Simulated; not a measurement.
Take Cs$_{2}$AgBiBr$_{6}$ (space group Fm-3m, No. 225; a = 11.477 Å) as the base. Axes: x, y, z lie along the cube axes.

Computed with an electronic-structure code, PBE, PAW, cutoff 420 eV, no SOC.

Modification: tensor shear ε_xy = −2.28 % (engineering shear γ = -0.0456), atoms relaxed at fixed cell.

Task: Predict the stress tensor and what it implies for the stiffness.

Result: Stress of the strained cell less that of the base (GPa, compression positive):
```
   0.03    0.31    0.00
   0.31    0.03    0.00
   0.00    0.00    0.00
```

Then −Δσ/γ with γ = 2ε = -0.0456 gives secant stiffness values (nonlinear terms included at this strain): C66 ≈ 6.7 GPa.

Stability against distortions was not tested.
